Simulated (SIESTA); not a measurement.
**Several settings converged on AuZn (P4mm, 2 atoms in the cell)**

```xyz
2
Lattice="3.1406 0.0000 0.0000 0.0000 3.1406 0.0000 0.0000 0.0000 3.1406" Properties=species:S:1:pos:R:3 pbc="T T T"
Zn     1.5703     1.5703     1.6203
Au     0.0000     0.0000     0.0000
```

Base method: GGA PBE, numerical atomic orbitals TZP, PseudoDojo PBE standard norm-conserving potentials (rewritten from UPF to PSML) (SIESTA 5.4.2).

Base settings: XC.functional = GGA; XC.authors = PBE; potentials = PseudoDojo PBE standard; PAO.BasisSize = TZP; PAO.EnergyShift = 0.01 Ry; MeshCutoff = 300 Ry; kgrid.MonkhorstPack = 5 5 5; OccupationFunction = FD; ElectronicTemperature = 1160.45 K; MaxSCFIterations = 150.

**Shifted k-point meshes**

Only quantities that move along the ladder and can be compared are tabulated.

```tsv
kgrid.MonkhorstPack	free energy less the last step's (meV/atom)	pressure (GPa)	largest difference of a force vector from the last step's (eV/Å)
2 2 2 shifted by 0.5 0.5 0.5	1036.30	14.01	0.196
4 4 4 shifted by 0.5 0.5 0.5	72.41	-0.74	0.003
6 6 6 shifted by 0.5 0.5 0.5	-23.52	-2.31	0.003
8 8 8 shifted by 0.5 0.5 0.5	3.27	-2.20	0.003
10 10 10 shifted by 0.5 0.5 0.5	-0.09	-2.15	0.001
12 12 12 shifted by 0.5 0.5 0.5	1.97	-2.15	0.000
15 15 15 shifted by 0.5 0.5 0.5	0.46	-2.20	0.001
23 23 23 shifted by 0.5 0.5 0.5	0.00	-2.17	0.000
```

Coarsest kgrid.MonkhorstPack that holds the pressure within 0.2 GPa of the last step, with all finer ones: 6 6 6 shifted by 0.5 0.5 0.5; the step before is off by 1.4 GPa.

Coarsest kgrid.MonkhorstPack that holds the forces within 0.005 eV/Å of the last step, with all finer ones: 4 4 4 shifted by 0.5 0.5 0.5; the step before is off by 0.20 eV/Å.

Coarsest kgrid.MonkhorstPack that holds the free energy within 1 meV/atom of the last step, with all finer ones: 15 15 15 shifted by 0.5 0.5 0.5; the step before is off by 2.0 meV/atom.

**The k-point mesh at a smearing width of 0.3 eV**

In this ladder: ElectronicTemperature = 3481.36 K.

Only quantities that move along the ladder and can be compared are tabulated.

| kgrid.MonkhorstPack | free energy less the last step's (meV/atom) | pressure (GPa) | largest difference of a force vector from the last step's (eV/Å) |
|---|---|---|---|
| 4 4 4 | -12.49 | -2.00 | 0.013 |
| 5 5 5 | -2.67 | -1.54 | 0.000 |
| 7 7 7 | -3.97 | -2.10 | 0.000 |
| 9 9 9 | 1.15 | -1.79 | 0.000 |
| 14 14 14 | 0.15 | -1.88 | 0.000 |
| 20 20 20 | 0.00 | -1.88 | 0.000 |
| 25 25 25 | 0.00 | -1.88 | 0.000 |

Coarsest kgrid.MonkhorstPack that holds the forces within 0.01 eV/Å of the last step, with all finer ones: 5 5 5; the step before is off by 0.013 eV/Å.

Coarsest kgrid.MonkhorstPack that holds the pressure within 0.05 GPa of the last step, with all finer ones: 14 14 14; the step before is off by 0.10 GPa.

Coarsest kgrid.MonkhorstPack that holds the free energy within 1 meV/atom of the last step, with all finer ones: 14 14 14; the step before is off by 1.1 meV/atom.

**The width of Methfessel-Paxton smearing**

In this ladder: kgrid.MonkhorstPack = 8 8 8; OccupationFunction = MP; OccupationMPOrder = 1.

Narrow widths need finer meshes than wide ones, so the last steps can hold mesh noise.

Only quantities that move along the ladder and can be compared are tabulated; pressure and forces are left out, as mesh noise rules them at narrow widths.

```tsv
ElectronicTemperature	free energy less the last step's (meV/atom)
11604.5 K	1.25
5802.26 K	0.62
3481.36 K	0.94
2320.9 K	0.68
1160.45 K	0.14
580.23 K	0.00
```

Widest ElectronicTemperature that holds the free energy within 0.5 meV/atom of the last step, with all finer ones: 1160.45 K; the step before is off by 0.68 meV/atom.

On the base run: the starting cell has typed, rounded lattice constants, without a prior relaxation at this level. Its lattice was rescaled by up to half a per cent. One atom was moved a little off its site on purpose. Values carry the incompleteness of an atom-centred basis. Without a gap this mesh is coarse (it stands for a supercell whose shortest vector is 16 Å).

Left out of this page: 2 runs of the series outside the window shown, repeating another row's setting, or not comparable.
